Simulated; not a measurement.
The parent structure is MgO in the rock salt structure (space group Fm-3m, No. 225; a = 4.2537 Å). Axes: x, y, z lie along the cube axes.

The change: uniaxial strain ε_xx = −5.65 %, all other strain components held at zero, atoms relaxed at fixed cell.

Levels (PAW): PBE (420 eV, no spin-orbit coupling); HSE06+SOC (420 eV, with spin-orbit coupling).

The geometry is relaxed with PBE.

- PBE lowest conduction level above the VBM at special points = Γ 4.96 eV; N 8.04 eV; M 8.74 eV
- PBE valence-band top at Γ = 0.00, 0.00, -0.13 eV

With HSE06+SOC at the same geometry, the lowest conduction level above the VBM at special points goes from Γ 4.96 eV; N 8.04 eV; M 8.74 eV to Γ 6.69 eV; N 9.81 eV; M 10.43 eV; the valence-band top at Γ (three highest Kramers pairs, from the VBM) becomes 0.00, -0.03, -0.20 eV (PBE: 0.00, 0.00, -0.13 eV).

Single points use the geometry relaxed with PBE. Differences between runs with and without spin-orbit coupling are approximate. The levels and masses belong to the bands next to the band gap. No phonon test of stability was made. k-point labels follow each cell's own Brillouin zone.
